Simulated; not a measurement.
Start from WSe2 (space group P6_3/mmc, No. 194; layered, stacked along the Cartesian z axis).

```xyz
6
Lattice="3.2790 0.0000 0.0000 -1.6395 2.8397 0.0000 0.0000 0.0000 12.7862" Properties=species:S:1:pos:R:3 pbc="T T T"
W      1.6395     0.9466     9.5897
W      0.0000     1.8932     3.1966
Se     1.6395     0.9466     4.8808
Se     0.0000     1.8932    11.2739
Se     0.0000     1.8932     7.9054
Se     1.6395     0.9466     1.5123
```

Cartesian axes are those of the cell as printed.

Computed with plane-wave PAW DFT at the PBE-D3(BJ) level (unnamed code 420 eV), scalar-relativistic without spin-orbit coupling.

For the base:

| Item | Value |
|---|---|
| Valence-band top at Γ | 0.00, -0.96, -1.20 eV |
| Smallest direct gap | 1.57 eV |
| Pressure | 0.00 GPa |

Modification: uniaxial strain ε_xx = −3.00 %, all other strain components held at zero, atoms relaxed at fixed cell.

### Question
What happens to the valence-band top at Γ, smallest direct gap and pressure?

### Answer
The valence-band top at Γ (three highest levels, from the VBM) becomes 0.00, -0.96, -1.08 eV (base: 0.00, -0.96, -1.20 eV); the smallest direct gap increases by 0.187 eV, from 1.57 eV to 1.75 eV; the pressure (mean of the normal stresses, compression positive) goes from zero to 2.80 GPa.

With W present, leaving out spin-orbit coupling can change the band edges. Stability against distortions was not tested.
